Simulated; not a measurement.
The parent structure is AlP in the zinc blende structure (space group F-43m, No. 216; a = 5.470 Å). Axes: x, y, z lie along the cube axes.

Modification: biaxial strain +3.69 %, plane normal [111], relaxed out of plane (Cartesian); in-plane vectors clamped, the third vector and the atoms free.

Levels (PAW, earlier PAW set): PBEsol (420 eV, no spin-orbit coupling); HSE06+SOC (420 eV, spin-orbit coupling included).

The geometry is relaxed with PBEsol.

| Item | Value |
|---|---|
| PBEsol band gap | 1.22 eV |
| PBEsol valence-band top at Γ | 0.00, -0.37, -0.37 eV |

Q: What does HSE06+SOC give at this geometry for the band gap and valence-band top at Γ?

A: The band gap rises by 0.805 eV to 2.02 eV; the valence-band top at Γ (three highest Kramers pairs, from the VBM) goes from 0.00, -0.37, -0.37 eV to 0.00, -0.37, -0.41 eV.

Single points use the geometry relaxed with PBEsol. The hybrid gap comes from the SCF mesh plus the semilocal run's edge points and a few special points and is an upper bound. The spin-orbit shifts are approximate. No phonon test of stability was made.
